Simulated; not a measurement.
Cell and atoms of molten B₃₂N₃₀O₃: The frame is taken from the liquid, at a set temperature of 3800 K (mean kinetic temperature of the stretch 4064 K), run with the CHGNet potential and a short-range wall. O and N atoms were pushed apart under 1.9 Å during the dynamics, to hinder bonds among them. The volume is set by the preparation, not predicted. It is a model cell: composition and starting density were chosen by hand, and all elements were melted together. The stretch lasted under a few ps.

```xyz
65
Lattice="8.7761 0.0000 0.0000 0.0000 8.7761 0.0000 0.0000 0.0000 8.7761" Properties=species:S:1:pos:R:3 pbc="T T T"
B      8.0661     1.7818     6.3604
B      5.0475     5.8619     1.7311
B      6.7588     2.9940     1.8620
B      8.4099     4.3439     0.7668
B      0.1682     2.0996     0.6697
B      5.1642     0.5668     5.6090
B      3.3835     4.7717     8.6739
B      5.2492     4.5181     3.3335
B      0.7594     1.0282     7.8760
B      5.2675     6.7966     6.2341
B      8.4059     7.6787     2.1944
B      1.5735     1.4230     5.4450
B      1.5502     5.5879     6.2932
B      4.2378     7.5888     0.5061
B      3.2381     1.0840     7.8751
B      0.9374     0.6984     3.4741
B      7.3380     6.4764     2.6283
B      4.7105     1.9312     3.5556
B      0.4661     7.1375     6.7775
B      2.3562     2.9972     7.1450
B      0.3428     5.9643     4.7005
B      1.6494     0.2590     1.1141
B      3.1970     7.3692     7.3076
B      8.7613     6.9280     8.6239
B      5.7379     2.7801     5.8350
B      6.3845     1.5949     8.3620
B      3.8520     4.9585     5.6800
B      3.3960     8.4753     2.5237
B      5.7504     0.0341     3.7388
B      4.5832     3.2729     0.3373
B      7.1600     5.6013     7.7670
B      2.6580     4.9115     4.0235
N      0.6014     1.8052     6.5167
N      3.7317     8.3269     8.0221
N      6.1151     5.6872     2.6821
N      5.1521     4.2310     5.7014
N      1.9855     6.3946     7.3676
N      4.4663     0.5876     3.1084
N      4.0592     6.0482     6.7712
N      0.1776     8.1712     7.7982
N      8.6683     6.3899     3.1890
N      1.6702     5.6378     4.7949
N      2.9172     1.9250     6.5678
N      8.1445     3.0893     1.3912
N      5.0637     1.7908     4.9520
N      8.1220     5.4647     0.0683
N      5.7556     3.1569     2.9669
N      4.4367     4.9633     0.8545
N      5.7821     1.0136     7.1431
N      5.8890     2.9617     0.5580
N      8.2975     0.3207     2.8555
N      4.1370     7.4714     1.7730
N      8.1818     1.4836     8.6264
N      1.7175     1.4388     0.3980
N      1.9753     4.0853     6.4805
N      3.4435     3.6483     8.0067
N      6.2313     6.4443     7.5822
N      4.9951     7.9044     5.6670
N      7.1406     8.5238     3.6402
N      3.8140     4.2345     3.8204
N      1.8184     0.2002     2.4919
N      8.5373     5.8953     6.3566
O      0.7598     1.6500     4.3343
O      7.2128     2.8775     6.1892
O      0.8188     7.1271     1.5139
```

Method: PBE, scalar-relativistic without spin-orbit coupling (plane waves to 420 eV, PAW). Sampling: one k-point at (1/4, 1/4, 1/4); Fermi-Dirac width 0.1 eV; no spin polarisation.

Q: What static pressure (without the ions' kinetic part) does the frame have on this sampling and cutoff?

A: -39.9 kbar

Q: Give the forces on the atoms.

A: 
| atom | Fx | Fy | Fz |
|---|---|---|---|
| B1 | -6.12 | 4.55 | -0.15 |
| B2 | -0.27 | 0.83 | -0.10 |
| B3 | -4.20 | 0.55 | -1.58 |
| B4 | -1.15 | -0.83 | 1.26 |
| B5 | 1.24 | 1.25 | 2.94 |
| B6 | 1.49 | -2.95 | 5.71 |
| B7 | 2.18 | 4.15 | 1.40 |
| B8 | 1.95 | -3.02 | 0.69 |
| B9 | -4.35 | -1.67 | 0.42 |
| B10 | 1.93 | -5.25 | 7.12 |
| B11 | 1.50 | -0.27 | 0.97 |
| B12 | -0.99 | 2.72 | 4.00 |
| B13 | -0.11 | -6.48 | 1.04 |
| B14 | -0.61 | 2.57 | -5.76 |
| B15 | 0.82 | -0.83 | -2.50 |
| B16 | -4.22 | -2.17 | -4.54 |
| B17 | 0.16 | -0.47 | 1.28 |
| B18 | 3.37 | 1.95 | 0.86 |
| B19 | 0.24 | -0.84 | 2.30 |
| B20 | 2.76 | 4.81 | 1.04 |
| B21 | -3.47 | 1.75 | -2.98 |
| B22 | -1.10 | -2.12 | 2.76 |
| B23 | -2.77 | -9.96 | -3.76 |
| B24 | 1.95 | 1.04 | 3.86 |
| B25 | 0.23 | 3.87 | -0.21 |
| B26 | 0.91 | 0.52 | -2.86 |
| B27 | 3.75 | -1.82 | 3.33 |
| B28 | 0.47 | 3.17 | 1.39 |
| B29 | 2.51 | -0.58 | -1.43 |
| B30 | -1.47 | 3.60 | -1.58 |
| B31 | 2.08 | -0.50 | -1.17 |
| B32 | -0.50 | 0.94 | 1.48 |
| N33 | 3.87 | -4.45 | 1.95 |
| N34 | 0.81 | 4.68 | 5.43 |
| N35 | -3.00 | -0.63 | -0.23 |
| N36 | -0.12 | -2.07 | 0.41 |
| N37 | -1.08 | 5.36 | 0.45 |
| N38 | -0.99 | -1.68 | -0.88 |
| N39 | -0.27 | 1.37 | -2.80 |
| N40 | -0.07 | -2.22 | -1.08 |
| N41 | -2.70 | -2.14 | 4.78 |
| N42 | 2.23 | -0.07 | -2.01 |
| N43 | 1.04 | -8.71 | 0.10 |
| N44 | 2.71 | 4.53 | 1.75 |
| N45 | 0.18 | 1.35 | -0.10 |
| N46 | 1.68 | 1.08 | -0.25 |
| N47 | -0.28 | -0.59 | 0.16 |
| N48 | -1.80 | -0.02 | 0.31 |
| N49 | 1.26 | 2.38 | 2.32 |
| N50 | 2.54 | -5.25 | -0.92 |
| N51 | -0.29 | -3.44 | -0.21 |
| N52 | -0.26 | -2.69 | 1.44 |
| N53 | -4.08 | -2.55 | -4.45 |
| N54 | -1.42 | 0.39 | -3.82 |
| N55 | -2.56 | 3.90 | -2.90 |
| N56 | 0.42 | -5.04 | 2.47 |
| N57 | -3.46 | 2.56 | -2.59 |
| N58 | -0.62 | 7.54 | -6.10 |
| N59 | -2.48 | 2.35 | 0.81 |
| N60 | -1.68 | 2.78 | -0.58 |
| N61 | 6.61 | -0.53 | 1.40 |
| N62 | 2.79 | 1.80 | -3.59 |
| O63 | 2.94 | 1.64 | 1.62 |
| O64 | 0.10 | -2.46 | -1.43 |
| O65 | -0.20 | 2.34 | -6.71 |
(forces in eV/Å)
